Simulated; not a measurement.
GaAs (zinc blende), {110} plane, cut in the gap of 2.03 Å between AsGa and AsGa layers, slip along 1/2<110>. One fault in a tilted cell, atoms relaxed along the normal alone, height held. The relaxation kept the symmetry of its start, so a lower minimum of less symmetry isn't excluded. Γ-centred 5×7×2 mesh, Fermi-Dirac smearing of 0.05 eV. On the geometry relaxed with PBE (plane waves, PAW), PBE's highest fault energy of the shifts 1/6, 1/3, 1/2 and 2/3 is 1.33 J/m². No spin-orbit coupling.

### Question
What does r2SCAN give on the same geometry, and which way does PBE differ? What does the single point cost against one with a GGA (PBEsol)?

### Answer
1.57 J/m²: PBE lies below it by 15 %. The others differ from it by -12 % (LDA), -14 % (PBEsol). A single point costs roughly 2 times PBEsol's, part of it from the higher plane-wave cutoff (500 eV against 420 eV). r2SCAN is a yardstick, not the exact value, and runs at PBE's lattice, where the bulk stands at -4.6 GPa in LDA, -2.8 GPa in PBEsol, -2.7 GPa in r2SCAN.
